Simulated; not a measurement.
A structure of Li(Nb,Sb)O3 alloy cell Li4NbO12Sb3 (LiNbO3 type start) off equilibrium:

```yaml
crystal:
  lattice:
    - [2.59384, -4.49306, 0.00005]
    - [2.59404, 1.49774, 4.62449]
    - [-5.18612, -2.99452, 4.62309]
  atoms:
    - { symbol: Li, position: [0.99435, 0.44745, 0.72753] }
    - { symbol: Li, position: [0.50594, 0.96015, 0.22639] }
    - { symbol: Li, position: [0.00133, 0.44331, 0.22054] }
    - { symbol: Li, position: [0.49850, 0.94523, 0.72379] }
    - { symbol: Nb, position: [0.00134, 0.01347, 0.00740] }
    - { symbol: Sb, position: [0.49924, 0.51686, 0.50821] }
    - { symbol: Sb, position: [0.99946, 0.01626, 0.50860] }
    - { symbol: Sb, position: [0.50103, 0.51670, 0.00797] }
    - { symbol: O, position: [0.69401, 0.21518, 0.58970] }
    - { symbol: O, position: [0.19555, 0.71528, 0.07839] }
    - { symbol: O, position: [0.17288, 0.34692, 0.45302] }
    - { symbol: O, position: [0.67975, 0.84180, 0.95708] }
    - { symbol: O, position: [0.12420, 0.03593, 0.76030] }
    - { symbol: O, position: [0.63441, 0.54289, 0.26021] }
    - { symbol: O, position: [0.80308, 0.71584, 0.59083] }
    - { symbol: O, position: [0.30928, 0.21608, 0.08089] }
    - { symbol: O, position: [0.32640, 0.84830, 0.45141] }
    - { symbol: O, position: [0.82184, 0.34498, 0.95701] }
    - { symbol: O, position: [0.87450, 0.03865, 0.26254] }
    - { symbol: O, position: [0.36292, 0.54191, 0.75980] }
```

These are PBE (plane waves to 420 eV, PAW) values and carry that method's errors. Scalar-relativistic, without spin–orbit coupling; the runs are not spin-polarised. Its k-point mesh 4×4×3, Fermi–Dirac width 0.01 eV.

**Question.** What forces act on the atoms (eV/Å, in the order given), and what is the pressure?

**Answer.** 
```csv
atom,Fx,Fy,Fz
Li1,0.020,-0.002,0.020
Li2,-0.018,0.001,-0.030
Li3,-0.044,0.019,0.018
Li4,0.044,-0.028,0.008
Nb5,-0.071,0.033,0.011
Sb6,0.041,0.010,0.082
Sb7,0.057,0.104,0.051
Sb8,-0.073,-0.095,-0.016
O9,-0.035,-0.021,0.020
O10,0.038,0.374,0.262
O11,0.014,0.072,-0.021
O12,0.299,-0.230,0.278
O13,-0.306,-0.107,0.232
O14,0.011,-0.067,0.006
O15,-0.029,0.003,-0.059
O16,-0.242,0.226,-0.246
O17,-0.037,-0.128,-0.059
O18,-0.024,-0.291,-0.245
O19,0.280,0.114,-0.255
O20,0.075,0.010,-0.055
```

Pressure: -1.20 GPa.
